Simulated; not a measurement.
MgTe (P6₃/mmc, No. 194, 4 atoms in the cell; start mp-1017510; a measured phase of this formula has another space group) was calculated with dielectric-dependent PBEsol hybrid (plane waves, PAW).

Run with plane-wave cutoff 460 eV, 9×9×4 k mesh (along the axes of the cell as run), Fermi–Dirac smearing 0.01 eV, scalar-relativistic PAW data made under PBE.

Cell (relaxed with PBEsol):

MgTe is modelled in the hexagonal space group P6₃/mmc (No. 194), the NiAs type structure, Pearson symbol hP4. Lattice parameters: a = b = 4.1786 Å, c = 6.8160 Å, α = β = 90.00°, γ = 120.00°. Mg on 2a is coordinated by 6 Te at 2.954 Å (octahedral). Te on 2c is coordinated by 6 Mg at 2.954 Å (trigonal prismatic). (Neighbours: up to the widest gap in distance over summed covalent radii, below 1.35, at either atom; cation-cation and far metal-metal contacts left out.)

Question: What does this level give for the band gap?

Answer: 
- band gap = 1.40 eV (on the SCF k mesh)

Note: cell and atoms aren't relaxed at this level (pressure -0.2 GPa).

Spin–orbit coupling is not included; with these elements it can move the gap by several tenths of an eV or more.

Static lattice: no zero-point or thermal effects.

A start named mp-… is a Materials Project structure, which need not be a measured phase.

The program is a quantum-chemistry and plane-wave code.
